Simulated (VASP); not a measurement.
# GaN: energy against volume

GaN (zinc blende, F-43m, 11.432 Å³/atom and stress up to 0.18 GPa in the relaxed cell, cube axes along x, y and z) under an equal strain ε along all three axes. r2SCAN in VASP (plane waves, PAW), 600 eV, 12×12×12 Γ-centred mesh, Gaussian smearing 0.05 eV; ions are relaxed, or left where forces stay under 0.02 eV/Å, within the symmetry of each cell.

Here V stands for volume and E for E less E0.

```
volume (Å³/atom)  E less E0 (meV/atom)  pressure (GPa)
----------------  --------------------  --------------
10.760                           28.04           13.61
10.925                           15.77            9.92
11.092                            7.12            6.47
11.261                            1.91            3.23
11.432                            0.00            0.18
11.604                            1.25           -2.68
11.778                            5.52           -5.35
11.954                           12.68           -7.86
12.131                           22.61          -10.19
12.492                               ?               ?
```

Problem. Fit E against V with the third-order Birch-Murnaghan form, a cubic in V^(-2/3), and predict the withheld value at V = 12.492.

Solution. With u = V^(-2/3) - 0.197, the rows have u = 0.008175, 0.006104, 0.004061, 0.002044, 0.000054, -0.001898, -0.003824, -0.005725, -0.007590. Least squares gives E = -0.016 + 107.05·u + 406612·u² - 5791·u³. Residuals (row less fit): 0.010, -0.016, -0.004, 0.008, 0.009, 0.004, -0.001, -0.019, 0.012; standard error 0.014 (degrees of freedom: 5). Its minimum lies at u = -0.000132, so V0 = (0.196868)^(-3/2) = 11.45. There d²E/du² = 813200 and d³E/du³ = -34750, so B0 = (4/9) × 11.45^(-7/3) × 813200 × 0.160218 = 196 GPa (the last factor turns the table's units into GPa). At the withheld row, u = -0.011257, so E = -0.016 + 107.05 × (-0.011257) + 406612 × (-0.011257)² - 5791 × (-0.011257)³ = 50.313 meV/atom. The calculation gives 50.10 meV/atom, 0.213 meV/atom below the prediction (0.4 % of the range of E in the table). The row lies outside the fitted rows, so this is an extrapolation. From the scatter of the fitted rows alone, a prediction at this place has a standard error of 0.059 meV/atom, so the miss is 3.6 times that.

Other structures, which can take over under pressure, weren't tried. The same form fitted to the pressure column gives B0' = 4.0. GaN is here a metastable form; wurtzite is the usual one. Rows are the converged runs of the series near zero and its far end; series whose fitted rows scatter by over a few per cent of the range, as at a crossing or softening among them, aren't shown in this form.
